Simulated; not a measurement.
Computed paths: interstitial C in 4H silicon carbide, neutral cell

Consider interstitial C in 4H silicon carbide, neutral cell. Level of theory: PBE, PAW (plane waves to 420 eV).

Settings: 72 host sites, the relaxed PBE lattice, the Γ point alone, smearing 0.01 eV, spin-restricted, no image-charge correction. Energies are static. The charge state is imposed; whether it is stable for some Fermi level was not computed. Sites that were not tried may lie lower.

Barriers: single points on a 2×2×2 k-point mesh shifted by half a step along c at the bands' geometries (those in the table differ from the bands' own by up to 0.09 eV, but heights over the lowest site and the discarded bands below shift by more, so the k-mesh is a large source of uncertainty).

```tsv
Route	Start site over the lowest site run (eV)	Hop (Å)	Forward barrier (eV)	Backward barrier (eV)	Neighbours of the atom that moves farthest, at the start	Neighbours of the same atom at the saddle	Saddle order	Forward, on the band's own sampling (eV)
several atoms move together, Si the farthest (a rearrangement that moves the defect's centre by under 1 Å)	0.46	0.53	0.04	0.04	C at 1.71, C at 1.80, C at 1.81, C at 2.04 Å	C at 1.69, 2 C at 1.79 Å	first order	0.09
several atoms move together, C the farthest	0.00	1.53	1.28	1.28	C at 1.36; Si at 1.78, Si at 1.90, Si at 2.20 Å	2 C at 1.63; Si at 1.76, 2 Si at 2.04 Å	inconclusive, on a symmetry element	1.37
```

Paths come from CI-NEB runs. Of the routes that converged and passed our checks, the lowest saddle point lies 0.50 eV (0.68 eV on the band's own sampling) above the lowest of the sites run (several atoms move together, Si the farthest (a rearrangement that moves the defect's centre by under 1 Å)); this route starts and ends at the higher site, and no path from the lowest site to it was run, so 0.50 eV is not a migration barrier of the lowest site. Both sites were started as split forms; other sites and other routes may lie lower. A band can be held on a symmetry element, so unchecked saddle points there may be too high. A further band (several atoms move together, C the farthest (a rearrangement that moves the defect's centre by under 1 Å), 0.89 Å) gave 0.94 eV forward from the lowest site on its own sampling and 0.38 eV on the denser mesh, but a spin-polarised state with a moment of about 2 μB lies 0.23 eV lower than the spin-restricted one, and at one of its points the charge lies in the host's bands or the defect's levels are part-filled, so it is not taken as a result. A further band (several atoms move together, C the farthest (a rearrangement that moves the defect's centre by under 1 Å), 1.90 Å) gave 0.68 eV forward from the lowest site on its own sampling and 0.50 eV on the denser mesh, but a shoulder points to a second hump between its images, so it is not taken as a result.

The whole set of runs took about 2.6 core-hours (a rough figure).
